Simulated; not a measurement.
Start of a relaxation of Ga(P,As,Sb) alloy cell Ga16As7P3Sb6 (zinc blende start), prepared with a machine-learned potential:

```yaml
crystal:
  lattice:
    - [-5.87019, 5.87247, 5.86714]
    - [5.86991, -5.87187, 5.86626]
    - [5.87042, 5.87210, -5.86654]
  atoms:
    - { symbol: Ga, position: [0.97786, 0.24710, 0.73950] }
    - { symbol: Ga, position: [0.01158, 0.51294, 0.51835] }
    - { symbol: Ga, position: [0.99032, 0.75703, 0.25177] }
    - { symbol: Ga, position: [0.25566, 0.98808, 0.74780] }
    - { symbol: Ga, position: [0.98213, 0.98408, 0.99343] }
    - { symbol: Ga, position: [0.23935, 0.23928, 0.50655] }
    - { symbol: Ga, position: [0.26183, 0.51703, 0.26436] }
    - { symbol: Ga, position: [0.48891, 0.75759, 0.75174] }
    - { symbol: Ga, position: [0.24192, 0.75341, 0.98030] }
    - { symbol: Ga, position: [0.51005, 0.01166, 0.51764] }
    - { symbol: Ga, position: [0.51798, 0.26118, 0.25113] }
    - { symbol: Ga, position: [0.75557, 0.48729, 0.74900] }
    - { symbol: Ga, position: [0.52253, 0.51164, 0.01869] }
    - { symbol: Ga, position: [0.74441, 0.74312, 0.48163] }
    - { symbol: Ga, position: [0.75531, 0.98713, 0.24888] }
    - { symbol: Ga, position: [0.74378, 0.24260, 0.98113] }
    - { symbol: Sb, position: [0.25021, 0.50132, 0.99513] }
    - { symbol: P, position: [0.25032, 0.75257, 0.74822] }
    - { symbol: As, position: [0.25065, 0.99525, 0.50179] }
    - { symbol: As, position: [0.50373, 0.24695, 0.99438] }
    - { symbol: Sb, position: [0.25030, 0.24730, 0.25138] }
    - { symbol: Sb, position: [0.50483, 0.50426, 0.75290] }
    - { symbol: As, position: [0.50821, 0.75968, 0.50982] }
    - { symbol: As, position: [0.74216, 0.99833, 0.99781] }
    - { symbol: Sb, position: [0.50339, 0.99862, 0.25170] }
    - { symbol: P, position: [0.74615, 0.24786, 0.74814] }
    - { symbol: As, position: [0.75788, 0.50598, 0.50655] }
    - { symbol: As, position: [0.99546, 0.74371, 0.99798] }
    - { symbol: P, position: [0.75402, 0.75207, 0.25162] }
    - { symbol: Sb, position: [0.99755, 0.99548, 0.74360] }
    - { symbol: As, position: [0.99302, 0.24900, 0.49645] }
    - { symbol: Sb, position: [0.99296, 0.50046, 0.25064] }
```

Method: PBE (plane waves to 420 eV, PAW). No spin–orbit coupling. Its k-point mesh 3×3×3, Fermi–Dirac width 0.01 eV.

Held fixed: nothing of the cell; free forces relaxed under 0.03 eV/Å.

Task: What does it relax into, and how much energy is released?

Result: The energy falls by 0.149 eV, and the end has space group P1.

```yaml
crystal:
  lattice:
    - [-5.87589, 5.88177, 5.87541]
    - [5.87514, -5.87709, 5.86999]
    - [5.87612, 5.87732, -5.87074]
  atoms:
    - { symbol: Ga, position: [0.97975, 0.24616, 0.73860] }
    - { symbol: Ga, position: [0.00693, 0.50726, 0.51544] }
    - { symbol: Ga, position: [0.99557, 0.75878, 0.25110] }
    - { symbol: Ga, position: [0.25869, 0.99460, 0.75028] }
    - { symbol: Ga, position: [0.98216, 0.98473, 0.99374] }
    - { symbol: Ga, position: [0.23933, 0.23916, 0.50754] }
    - { symbol: Ga, position: [0.26141, 0.51707, 0.26482] }
    - { symbol: Ga, position: [0.49284, 0.75877, 0.75127] }
    - { symbol: Ga, position: [0.24027, 0.75469, 0.98362] }
    - { symbol: Ga, position: [0.50389, 0.00697, 0.51372] }
    - { symbol: Ga, position: [0.51822, 0.26144, 0.25116] }
    - { symbol: Ga, position: [0.75640, 0.49139, 0.74700] }
    - { symbol: Ga, position: [0.52090, 0.50751, 0.01587] }
    - { symbol: Ga, position: [0.74306, 0.74150, 0.48515] }
    - { symbol: Ga, position: [0.75658, 0.99127, 0.24817] }
    - { symbol: Ga, position: [0.74386, 0.24013, 0.98399] }
    - { symbol: Sb, position: [0.25080, 0.50243, 0.99709] }
    - { symbol: P, position: [0.24967, 0.75245, 0.74806] }
    - { symbol: As, position: [0.24932, 0.99668, 0.50278] }
    - { symbol: As, position: [0.50632, 0.24909, 0.99735] }
    - { symbol: Sb, position: [0.25062, 0.24790, 0.25215] }
    - { symbol: Sb, position: [0.50306, 0.50237, 0.75167] }
    - { symbol: As, position: [0.50639, 0.75896, 0.50787] }
    - { symbol: As, position: [0.74349, 0.99669, 0.99750] }
    - { symbol: Sb, position: [0.50229, 0.99974, 0.25084] }
    - { symbol: P, position: [0.74525, 0.24744, 0.74689] }
    - { symbol: As, position: [0.75645, 0.50361, 0.50303] }
    - { symbol: As, position: [0.99430, 0.74521, 0.99618] }
    - { symbol: P, position: [0.75476, 0.75162, 0.25182] }
    - { symbol: Sb, position: [0.99778, 0.99625, 0.74545] }
    - { symbol: As, position: [0.99395, 0.24747, 0.49899] }
    - { symbol: Sb, position: [0.99569, 0.50065, 0.25087] }
```
